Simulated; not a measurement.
# Cs2AgBiBr6: energy against strain

Cs2AgBiBr6 (Fm-3m, 33.242 Å³/atom and stress up to 0.01 GPa in the relaxed cell) under an equal strain ε in the (111) plane with the normal axis free, as in a coherent film. LDA in a plane-wave DFT program (PAW, default set), 420 eV, 5×5×5 Γ-centred mesh, Fermi-Dirac smearing 0.05 eV; ions are relaxed, or left where forces stay under 0.02 eV/Å, within the symmetry of each cell. Against the start cell, which lies near the measured one, the relaxed cell differs by -6.2 % in volume; the values below rest on it.

Here s stands for strain and y for E less E0.

| strain (%) | E less E0 (meV/atom) |
|---|---|
| -2.50 | ? |
| -1.25 | 1.15 |
| -0.63 | 0.28 |
| 0.00 | 0.00 |
| 0.63 | 0.29 |
| 1.25 | 1.13 |

**Question.** Fit y against s with a parabola, and predict the withheld value at s = -2.50.

**Answer.** Least squares gives y = -0.003 - 0.0048·s + 0.7313·s². Residuals (row less fit): 0.004, -0.010, 0.003, 0.006, -0.004; standard error 0.009 (degrees of freedom: 2). The quadratic coefficient over the volume, 0.7313 meV × 10⁴ × 0.1602 / 33.242 Å³, is the biaxial elastic modulus of this plane = 35.2 ± 0.3 GPa (± standard error of the fit, which holds the terms cut off). At the withheld row, y = -0.003 - 0.0048 × (-2.50) + 0.7313 × (-2.50)² = 4.580 meV/atom. The calculation gives 4.77 meV/atom, 0.190 meV/atom above the prediction (4.0 % of the range of y in the table). The row lies outside the fitted rows, so this is an extrapolation. From the scatter of the fitted rows alone, a prediction at this place has a standard error of 0.039 meV/atom, so the miss is 4.9 times that.

A polynomial of degree 3 through the 8 other runs of the series gives 4.76 there, so most of the miss is curvature that the fit leaves out. The primitive cell can neither tilt nor turn polar against its symmetry, as such crystals can under strain. The start is a measured cell from the literature; how it stands against other phases or cation orders wasn't checked. Spin-orbit coupling is left out, which can shift these values for the heavy elements here. Rows are the converged runs of the series near zero and its far end; series whose fitted rows scatter by over a few per cent of the range, as at a crossing or softening among them, aren't shown in this form, nor equations of state whose B0' disagrees with the runs' pressures. Most that stay on the fit to the last digits aren't either.
